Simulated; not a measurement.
A bare Ir wire along [100], 13 atoms a period, off equilibrium:

```yaml
crystal:
  lattice:
    - [19.00000, 0.00000, 0.00000]
    - [0.00000, 19.00000, 0.00000]
    - [0.00000, 0.00000, 3.87000]
  atoms:
    - { symbol: Ir, position: [0.29632, 0.50000, 0.00000] }
    - { symbol: Ir, position: [0.39816, 0.39816, 0.00000] }
    - { symbol: Ir, position: [0.39816, 0.50000, 0.50000] }
    - { symbol: Ir, position: [0.39816, 0.60184, 0.00000] }
    - { symbol: Ir, position: [0.50000, 0.29632, 0.00000] }
    - { symbol: Ir, position: [0.50000, 0.39816, 0.50000] }
    - { symbol: Ir, position: [0.50000, 0.50000, 0.00000] }
    - { symbol: Ir, position: [0.50000, 0.60184, 0.50000] }
    - { symbol: Ir, position: [0.50000, 0.70368, 0.00000] }
    - { symbol: Ir, position: [0.60184, 0.39816, 0.00000] }
    - { symbol: Ir, position: [0.60184, 0.50000, 0.50000] }
    - { symbol: Ir, position: [0.60184, 0.60184, 0.00000] }
    - { symbol: Ir, position: [0.70368, 0.50000, 0.00000] }
```

Method: PBE (plane waves to 420 eV, PAW). Mesh 1×1×16. No spin polarisation, so a magnetic state wasn't tested. It repeats along c; a and b span vacuum. An idealised model, cut from the bulk lattice. Values not marked SOC lack spin–orbit coupling. Fermi–Dirac width 0.05 eV.

What forces act on the atoms (eV/Å, in the order given)?


```json
[
 {"atom": "Ir1", "Fx": "3.287", "Fy": "0.000", "Fz": "0.000"},
 {"atom": "Ir2", "Fx": "1.441", "Fy": "1.441", "Fz": "0.000"},
 {"atom": "Ir3", "Fx": "-1.364", "Fy": "0.000", "Fz": "0.000"},
 {"atom": "Ir4", "Fx": "1.441", "Fy": "-1.441", "Fz": "0.000"},
 {"atom": "Ir5", "Fx": "0.000", "Fy": "3.287", "Fz": "0.000"},
 {"atom": "Ir6", "Fx": "0.000", "Fy": "-1.364", "Fz": "0.000"},
 {"atom": "Ir7", "Fx": "0.000", "Fy": "0.000", "Fz": "0.000"},
 {"atom": "Ir8", "Fx": "0.000", "Fy": "1.364", "Fz": "0.000"},
 {"atom": "Ir9", "Fx": "0.000", "Fy": "-3.287", "Fz": "0.000"},
 {"atom": "Ir10", "Fx": "-1.441", "Fy": "1.441", "Fz": "0.000"},
 {"atom": "Ir11", "Fx": "1.364", "Fy": "0.000", "Fz": "0.000"},
 {"atom": "Ir12", "Fx": "-1.441", "Fy": "-1.441", "Fz": "0.000"},
 {"atom": "Ir13", "Fx": "-3.287", "Fy": "0.000", "Fz": "0.000"}
]
```
